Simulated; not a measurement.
## GaAs, element substitutions

Consider GaAs in the zinc blende structure (space group F-43m, No. 216; a = 5.6594 Å).

Each row replaces one element on all its sites; cell and atoms are relaxed.

All numbers come from plane-wave PAW DFT at the PBEsol level (unnamed code 420 eV), without spin-orbit coupling.

| variant | density | shortest interatomic distance |
|---|---|---|
| base | 5.30 g/cm³ | 2.451 Å |
| As → Hg | 8.03 g/cm³ | 2.628 Å |
| As → Bi | 7.29 g/cm³ | … |
| As → Se | 4.42 g/cm³ | 2.628 Å |
| Ga → In | … | … |

What belongs in the blanks?


- As → Bi, shortest interatomic distance: 2.742 Å
- Ga → In, density: 5.59 g/cm³
- Ga → In, shortest interatomic distance: 2.636 Å

Stability against distortions was not tested. As relaxed here, GaHg and GaSe are hypothetical phases, not in the database extracts checked. For GaBi in this form, whether it has been made was not checked. All final runs are without spin polarisation. An odd electron count without spin: GaHg and GaSe.
